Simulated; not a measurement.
Worked calculations on one periodic cell of amorphous Al4P12O36: Al4P12O36, 52 atoms, volume 770.2 Å³, made by a melt-quench on the CHGNet potential and relaxed with DFT. O atoms were pushed apart under 1.9 Å during the dynamics, to hinder bonds among them. It is a model cell: composition and starting density were chosen by hand, and all elements were melted together. Cycles of charging were run to anneal it. Level of theory: PBE, scalar-relativistic without spin-orbit coupling (plane waves to 420 eV, PAW). Sampling: a 2×2×2 Γ-centred mesh; Fermi-Dirac width 0.02 eV; no spin polarisation. Its volume was relaxed, its shape was free, and it stands at a mean pressure of 0.0 GPa with stress components up to 1.0 GPa; the relaxation ran on the zone centre alone. Its density went from a set 2.46 to 2.28 g/cm³. The cell is small and was quenched far faster than a real film, so it is one sample of the glass.

**Question.** Count formal charges (Al +3, P +5, O -2). What does the count lead one to expect at the Fermi level, and what does the calculation give?

**Answer.** 4 × (+3) + 12 × (+5) + 36 × (-2) = 0. The charges balance, so the anion-derived valence states can be full and a gap can open. On this mesh the highest filled and lowest empty level lie 4.46 eV apart, the PBE gap of this cell, with a localised state at one edge or both.

Four energies for a hole at PBE on the zone centre alone (charged cells in a uniform background, spin-polarised): neutral at the neutral geometry -31671.011 eV; charged at the neutral geometry -31672.199 eV; charged and relaxed -31672.644 eV; neutral at the charged geometry -31669.869 eV.

**Question.** Find the two relaxation energies and their sum, the reorganisation energy.

**Answer.** On charging: -31672.199 − (-31672.644) = 0.445 eV. On discharging: -31669.869 − (-31671.011) = 1.142 eV. The sum is 1.587 eV. The carrier's level spreads over 3 of the 52 atoms' worth, so it counts as localised, most on one O atom with neighbours Al 1.80 Å, Al 1.84 Å, Al 2.00 Å (neutral geometry). The values are uncorrected: the image energy of a point charge in this cell, 2.84 × 14.40 / (2 × 9.2) = 2.2 eV before screening, is screened by electrons alone at the fixed geometry and by ions too after relaxing, and the carrier can be spread before it relaxes, so the term on charging can be off by up to that value times 1/ε∞, which in an oxide glass of low refractive index can be as large as the term itself. The term on discharging compares two neutral cells, so images touch it only through the relaxed geometry. PBE's self-interaction favours spread-out carriers, so a hybrid can localise more.
